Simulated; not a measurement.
PtS2, response to strain

The parent structure is PtS2 in the CdI2 type structure (space group P-3m1, No. 164; a = 3.5595 Å, c = 4.3825 Å; layered; relaxed with 0.1 eV smearing). At this level the layers are pulled much closer together than in real PtS2, and the cell has no band gap, whereas the real crystal is a semiconductor; the out-of-plane response below is that of this over-bound cell. Axes: x lies along a and z along c of the hexagonal cell.

Strains are applied to the cell and any free atomic positions relax; under biaxial strain the out-of-plane vector relaxes too.

Level of theory: plane-wave PAW DFT at the PBEsol-D3(BJ) level (unnamed code 420 eV), without spin-orbit coupling.

Candidates:
(a) biaxial strain −1.50 %, plane normal [001], relaxed out of plane
(b) biaxial strain +1.50 %, plane normal [001], relaxed out of plane
(c) biaxial strain −0.50 %, plane normal [001], relaxed out of plane

Task: Order them by out-of-plane strain, lowest first.

Result: (b) biaxial strain +1.50 %, plane normal [001], relaxed out of plane (-1.63 %), (c) biaxial strain −0.50 %, plane normal [001], relaxed out of plane (+0.55 %), (a) biaxial strain −1.50 %, plane normal [001], relaxed out of plane (+1.76 %)

No phonon test of stability was made. The final runs are not spin-polarised.
